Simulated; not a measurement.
An input (plane-wave PAW DFT at the PBE level (420 eV), no spin-orbit coupling):

Input:
```yaml
crystal:
  lattice:
    - [5.0779183441, 0, 0]
    - [0, 5.0779183441, 0]
    - [0, 0, 15]
  atoms:
    - { symbol: I, position: [0.25, -0.25, 0.5] }
    - { symbol: K, position: [0.75, 0.25, 0.5] }
basis: { ecutwfc: 420, ecutrho_ratio: 4, xc_grid: 2, fft_grid_basis: typed }
kpoints: { mp_grid: { grid: [7, 7, 1] } }
hamiltonian:
  xc: pbe
  dispersion: none
  pseudopotentials: { kind: paw }
scf: { occupations: { method: fermi_dirac, width: 0.05 }, convergence: { dr2_threshold: 0.0000000002 } }
relax: { f_tol: 0.01, max_steps: 50 }
output: { forces: true, stress: true }
checkpoint: { write: state.ck, write_every: 1000 }
```

Q: Which symmetry and how many k-points will the program report, and about how many plane waves at Γ?

A: Space group P4/mmm (ITA 123) with 16 operations, k-points 10 of 49, and 7547 plane waves at Γ.

Whether these cells are dynamically stable was not tested. The cell was made from KI in the rock salt structure (space group Fm-3m, No. 225) by this change: a free-standing slab of 1 layer (2 atoms, 2 a layer) is cut normal to the z axis, with 15 Å of vacuum and the in-plane cell held at bulk; forces were under the threshold from the start, so the atoms kept their bulk positions.
